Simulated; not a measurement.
Given:

```
CELL_PARAMETERS angstrom
      0.00964     2.57371     2.55680
      2.57371     0.00964     2.55680
      2.58335     2.58335     0.00000
ATOMIC_POSITIONS crystal
  Be 0.00045 0.00045 0.99955
  Se 0.24955 0.24955 0.25045
```

The numbers are results of PBEsol with spin-orbit coupling, rigid bands (plane waves, PAW), not measurements. Condition of this run: uniaxial stress along [110] of -1 GPa (compression positive) (the target of the relaxation). Cell: cell and atoms relaxed with PBEsol, then loaded as said.

What conductivity effective mass do dilute electrons have at 300 K?

0.30 (x), 0.30 (y), 0.56 (z) mₑ.

Predict the hole conductivity mass (n e² τ/σ, from the diagonal of σ) at 300 K along x, y and z. Is it the same in all directions?

About 0.57 mₑ along each of x, y and z, but not in all directions: the stress along [110] gives σ a sizeable negative xy term, so holes are heavier along [110] than along [1-10].

And the band gap?

2.28 eV at this level; semilocal functionals usually fall short of the measured gap.

Rigid bands, one relaxation time for all states, no polarons.
